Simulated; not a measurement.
The (101) surface of NbAs in its 1x1 cell (cut with top plane As, bottom plane Nb), outermost plane spacing 0.83 Å in the ideal cut (one of several cuts of this face)

Calculation: PBE (plane waves to 420 eV, PAW).

Set-up: 16 atoms, As8Nb8, 12.2 Å thick at the start; mesh 11x6x1; 0.1 eV smearing; dipole correction on; all atoms relaxed; held to the part of the start's symmetry that mesh and held atoms allow; no spin, no spin-orbit, no U.

The surface energy (mean of two unlike faces) is 2.24 J/m² and the surface energy before relaxation (mean of two unlike faces) is 2.41 J/m². The work function of the top face comes out as 5.20 eV. The energy released by relaxation is 0.44 eV and the cost is around 13 core-minutes (rough).
